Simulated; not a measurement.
## GaN under load (space group R3m): band-edge transport data

Consider the following.

```yaml
crystal:
  lattice:
    - [0.06011, 2.29654, 2.29654]
    - [2.29654, 0.06011, 2.29654]
    - [2.29654, 2.29654, 0.06011]
  atoms:
    - { symbol: Ga, position: [0.00165, 0.00165, 0.00165] }
    - { symbol: N, position: [0.24835, 0.24835, 0.24835] }
```

All values below come from PBE with spin-orbit coupling, rigid bands (plane waves, PAW). Condition of this run: uniaxial stress along [111] of -12 GPa (compression positive) (the target of the relaxation). Geometry: cell and atoms relaxed with PBEsol, then loaded as said.

```json
{
 "band_gap": "1.48 eV",
 "electron conductivity mass (300 K, dilute)": "0.157 mₑ",
 "hole conductivity mass (300 K, dilute)": "0.84 mₑ",
 "effective density of states N_c (300 K)": "1.5e18 cm⁻³",
 "effective density of states N_v (300 K)": "6.7e19 cm⁻³",
 "density_of_states_mass_electrons": "0.155 mₑ",
 "density_of_states_mass_holes": "1.92 mₑ",
 "Seebeck coefficient, n-type 1e19 cm⁻³, 300 K": "-93 μV/K",
 "best n-type power factor at 300 K for τ = 10 fs (along x, y or z, which are equivalent here; densities from 1e16 to 1e21 cm⁻³ tried, whether or not they can be reached)": "1.48 μW/(cm·K²) at 3e18 cm⁻³",
 "Seebeck coefficient, p-type 1e19 cm⁻³, 300 K": "389 μV/K",
 "best p-type power factor at 300 K for τ = 10 fs (along x, y or z, which are equivalent here; densities from 1e16 to 1e21 cm⁻³ tried, whether or not they can be reached)": "14.6 μW/(cm·K²) at 3e20 cm⁻³"
}
```

Rigid bands; masses and Seebeck coefficients take one relaxation time τ for all states and one kind of carrier; polarons and phonon drag are left out. Geometry: cell and atoms relaxed with PBEsol.

This is zincblende GaN stretched along [111], not the form stable at room temperature and pressure; it is a metastable, high-pressure, high- or low-temperature or hypothetical form.
